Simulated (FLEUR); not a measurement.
Worked example: self-consistent single point of BaZrO3 (Pm-3m, 5 atoms in the cell) in FLEUR.

Level of theory: PBEsol+U, all-electron FLAPW (FLEUR), scalar-relativistic valence.

```yaml
crystal:
  lattice:
    - [4.21239, 0.00000, 0.00000]
    - [0.00000, 4.21239, 0.00000]
    - [0.00000, 0.00000, 4.21239]
  atoms:
    - { symbol: Ba, position: [0.00000, 0.00000, 0.00000] }
    - { symbol: Zr, position: [0.50000, 0.50000, 0.50000] }
    - { symbol: O, position: [0.50000, 0.00000, 0.50000] }
    - { symbol: O, position: [0.00000, 0.50000, 0.50000] }
    - { symbol: O, position: [0.50000, 0.50000, 0.00000] }
```

Reference input (self-consistent single point, DFT, PBEsol, all-electron FLAPW (FLEUR), scalar-relativistic valence): Kmax = 4.6 1/bohr; GmaxXC = 13.8 1/bohr; xcFunctional = PBEs; jspins = 1; l_soc = F; mode = hist; fermiSmearingEnergy = 0.00183747 Htr; mesh (inpgen div1-3) = 8 8 8; inpgen gamma flag = true; Gmax = 13.8 1/bohr; numbands = 0; maxIterBroyd = 99. This run's input differs from it in these lines:

```diff
@@ -75,2 +75,3 @@
          <energyParameters s="5" p="5" d="4" f="4"/>
+         <ldaU l="2" U="4.0" J="0.0" l_amf="F"/>
          <lo type="SCLO" l="0" n="4" eDeriv="0"/>
```

Output (repeated stretches shortened):

```
 Iteration:     1   Distance:      21.80852632 me/bohr^3
 Iteration:     2   Distance:      19.53536229 me/bohr^3
 Iteration:     3   Distance:      16.54000143 me/bohr^3
 Iteration:     4   Distance:       7.20197547 me/bohr^3
 Iteration:     5   Distance:       6.80412376 me/bohr^3
   [... 9 lines left out ...]
 Iteration:    15   Distance:       0.00057876 me/bohr^3
 Iteration:    16   Distance:       0.00007969 me/bohr^3
 Iteration:    17   Distance:       0.00005786 me/bohr^3
 Iteration:    18   Distance:       0.00000916 me/bohr^3
 Run finished successfully
 Stop message:
   Structural relaxation: Done

[file out, last iteration]
             iter=     19
[...]
          total density-effective poten   -1.9859577211E+04
          total charge density-energy d   -3.3240004635E+02
 spin #  1
n-matrix for atom #   2
V-matrix for atom #   2
 using the atomic limit of LDA+U
  -8.4925215327863873E-003
 Updated energy parameters for spin:           1
[...]
 fermi energy and band-weighting factors:

[...]
FERMIE:
          first approx. to ef    (T=0)  :   0.328872 htr   (energy of the highest occ. eigenvalue)
          number of occ. states  (T=0)  :        700
          first approx. to seigv (T=0)  :  -4.846052 htr
          sum of weights of occ. states :  20.000000
          sum of semicore charge        :   0.000000 e
FERHIS:  Fermi-Energy by histogram:
   [... lines left out ...]
          bandgap                     :   0.133334 htr
          charge neutrality (T=0)     :   0.000000    (zero if the highest occ. eigenvalue is "entirely" occupied)
 Direct bandgap for spin            1 :   0.14347303231520037       Htr
 ---->    free energy=                    -11958.7008828327 htr
   [... lines left out ...]
 TOTAL FORCE FOR ATOM TYPE=  1  X=  0.000   Y=  0.000   Z=  0.000
                       FX_TOT= 0.000000 FY_TOT= 0.000000 FZ_TOT= 0.000000
 TOTAL FORCE FOR ATOM TYPE=  2  X=  3.980   Y=  3.980   Z=  3.980
                       FX_TOT= 0.000000 FY_TOT= 0.000000 FZ_TOT= 0.000000
 TOTAL FORCE FOR ATOM TYPE=  3  X=  3.980   Y=  0.000   Z=  3.980
                       FX_TOT= 0.000000 FY_TOT= 0.000000 FZ_TOT= 0.000000
 Structural relaxation: Done
```

The run converged in 18 iterations. FLEUR gives forces in its relaxation mode, with a further iteration, so its stop message speaks of a relaxation. Against the reference run the gap on the mesh goes from 3.138 to 3.628 eV.

The starting cell comes from a database of computed structures (which also holds hypothetical and non-ambient phases and stackings), without a prior relaxation at this level. Spin polarisation is off. The U value is a test value, and with U on an open shell several self-consistent states can exist. Values depend on the basis (sphere radii, cutoffs, local orbitals), which need not be converged.

Cost on one core of a shared machine: roughly 4 min.
